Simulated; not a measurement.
Response to strain in Li2S

The reference is Li2S in the anti-fluorite structure (space group Fm-3m, No. 225; a = 5.655 Å). Axes: x, y, z lie along the cube axes.

Strains are applied to the cell and any free atomic positions relax.

All numbers come from PBEsol, no spin-orbit coupling.

Notes on the quantities. energy relative to the base: free energy F.

```json
[
 {"uniaxial strain ε_zz (%)": "-3", "energy relative to the base (meV/atom)": "3.7"},
 {"uniaxial strain ε_zz (%)": "-2.5", "energy relative to the base (meV/atom)": "2.6"},
 {"uniaxial strain ε_zz (%)": "-2", "energy relative to the base (meV/atom)": "1.6"},
 {"uniaxial strain ε_zz (%)": "-1.5", "energy relative to the base (meV/atom)": "0.9"},
 {"uniaxial strain ε_zz (%)": "-1", "energy relative to the base (meV/atom)": "0.4"},
 {"uniaxial strain ε_zz (%)": "-0.5", "energy relative to the base (meV/atom)": "?"},
 {"uniaxial strain ε_zz (%)": "0", "energy relative to the base (meV/atom)": "0.0"}
]
```

Q: Fit ΔE = Aε² + Bε³ (ε in %) to the rows shown and predict the withheld row.

A: Least squares on the printed values gives A = 0.394 and B = -0.0064 meV/atom (largest residual 0.0 meV/atom); this predicts 0.1 meV/atom, and the run gives 0.1 meV/atom, in agreement.

Stability against distortions was not tested.
